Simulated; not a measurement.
Rock-salt CeN, treated with r²SCAN+rVV10 (plane waves, PAW).

Settings: plane-wave cutoff 560 eV, 20×20×20 k mesh, Fermi–Dirac smearing 0.05 eV, spin-polarised with parallel moments, scalar-relativistic PAW data made under PBE.

Equation-of-state points:

```tsv
V (Å³/atom)	E − E_lowest (meV/atom)	P (GPa)
15.190	25.74	9.04
15.513	10.98	5.67
15.837	2.63	2.67
16.160	0.00	-0.01
16.483	2.46	-2.39
16.806	9.48	-4.53
17.129	20.63	-6.49
```

Problem. Fit the third-order Birch–Murnaghan equation and give B0 and B′.

Solution. V0 = 16.159 Å³/atom, B0 = 127 GPa, B′ = 4.6 (fit to the energies at full precision).

Measured, for comparison: bulk modulus 135 ± 1 GPa (room temperature, no zero-point or thermal correction, our sources range from 135 to 156; as tabulated in Nielsen et al. (2017), arXiv:1701.04237). Computed (rounded) less measured: bulk modulus not scored (sources differ).

Note: the magnetic order was assumed, not searched for or taken from measurement; the 4f shell is treated without U or exact exchange, so its levels and filling can be wrong.

Spin–orbit coupling is not included; it can open a gap where bands touch, and shift volumes and moduli.

Cost on a shared machine: around 17 core-minutes (rough).
